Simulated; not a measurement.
```xyz
39
Lattice="6.4846 0.0000 0.0000 -3.2423 5.6159 0.0000 0.0000 0.0000 32.2260" Properties=species:S:1:pos:R:3 pbc="T T T"
O      0.0000     0.0000     8.8662
O      0.0000     3.7439     8.8662
O      3.2423     1.8720     8.8658
Ce     1.0808     1.8720     9.6931
Ce     1.0808     5.6159     9.6931
Ce    -2.1616     3.7439     9.6931
O     -1.0806     5.6163    10.5181
O      2.1618     3.7435    10.5181
O     -1.0813     1.8719    10.5181
O      1.0802     1.8720    12.0911
O      1.0810     5.6154    12.0911
O     -2.1612     3.7444    12.0911
Ce    -1.0802     5.6173    12.9189
Ce     2.1625     3.7427    12.9189
Ce    -1.0823     1.8717    12.9189
O      0.0000     0.0000    13.7456
O      0.0000     3.7439    13.7455
O      3.2423     1.8720    13.7469
O     -1.0841     5.6100    15.3158
O      2.1581     3.7497    15.3158
O     -1.0740     1.8721    15.3158
Ce     0.0000     0.0000    16.1329
Ce     0.0000     3.7439    16.1302
Ce     3.2423     1.8720    16.1533
O      1.0907     1.8722    16.9498
O      1.0756     5.6244    16.9498
O     -2.1663     3.7352    16.9498
Se     1.6285     4.6709    19.8895
Se     3.2423     1.8720    19.8798
Se    -1.6170     4.6908    19.8895
Se    -0.0115     1.8701    19.8895
W      3.2486     3.7428    21.5853
W      4.8594     0.9311    21.5853
W      0.0000     3.7439    21.5882
W      1.6190     0.9419    21.5853
Se     1.6243     4.6757    23.2873
Se     3.2423     1.8720    23.2856
Se    -1.6191     4.6847    23.2873
Se    -0.0052     1.8713    23.2873
```

Computed with PBE+D3(BJ) (plane waves to 420 eV, PAW). Scalar-relativistic, without spin–orbit coupling; the runs are not spin-polarised; cerium has no Hubbard term; with elements this heavy it can move edges by tenths of an eV. Its k-point mesh 5×5×1, Fermi–Dirac width 0.01 eV. A dipole correction is on.

Problem. Name the layers and their stacking, and give its binding, gap and band alignment.

Solution. WSe2 (2×2) on CeO2(111)-slab (√3×√3), started at antiparallel, no shift, twisted by 210.0° (WSe2 trigonal-prismatic (1H); layers strained to one cell).
```
Property                                                                                                          Result
---------------------------------------------------------------------------------------------------  -------------------
step of the vacuum level across the stack (top less bottom)                                                     -0.09 eV
in-plane strain of WSe2 against the same sheet relaxed alone                                                      -1.3 %
interaction energy of the frozen layers                                                                     -29.7 meV/Å²
interaction energy without the D3 term at this geometry                                                      +4.5 meV/Å²
PBE gap over the mesh and listed points off it                                                                   0.54 eV
valence and conduction edges under the vacuum level of the lower face                                   5.11 and 4.56 eV
valence and conduction offsets, upper less lower, from the shift of the potential inside the sheets   +1.50 and +1.05 eV
pair of offsets from the separate layers' vacuum levels                                               +1.50 and +1.05 eV
alignment                                                                                            type II (staggered)
```
